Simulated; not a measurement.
Impurities on the Si site of 3C silicon carbide. The bounds on chemical potentials count only the phases computed here; "not settled" covers levels within 0.1 eV of a band edge and carriers that are partly localised.

The numbers are results of PBE, PAW (plane waves to 420 eV), not measurements. Details: 64-site cell; 2×2×2 shifted k-points; no spin–orbit coupling; not converged in cell size; flagged in the runs: for some of the defects a doubtful potential alignment.

| impurity | neighbours in the neutral state (Å) | moment (μB) | E_f of the neutral state (eV; limit and bounding phases) | levels above the VBM (eV) |
|---|---|---|---|---|
| Sn | C 2.10, C 2.10, C 2.10, C 2.10 | not spin-polarised | – | neutral state alone run |
| Al | C 1.98, C 1.98, C 1.99, C 2.01 | 1.0 | – | not settled |
| Sc | C 2.11, C 2.12, C 2.12, C 2.13 | 1.0 | – | not settled |
| Nb | C 2.03, C 2.05, C 2.05, C 2.06 | 1.0 | – | shallow donor |
| N | C 1.59, C 1.59, C 1.59, C 2.43, Si 2.83, Si 2.83, Si 2.83 | 1.0 | 7.22 (C-rich, beta Si3N4) | (+1/0) 1.26 |
| Mg | C 2.11, C 2.11, C 2.11, C 2.11 | 2.0 | – | not settled |
| Ge | C 1.97, C 1.97, C 1.97, C 1.97 | not spin-polarised | – | neutral state alone run |

Level in the gap: N, whose donor level lies just below the conduction band edge (the PBE gap is 1.37 eV, well under the real one), so it can't be called deep from these runs. Shallow donors: Nb. Shallow acceptors: none. No level in the gap: none. Not decided here: Sn, Al, Sc, Mg, Ge.
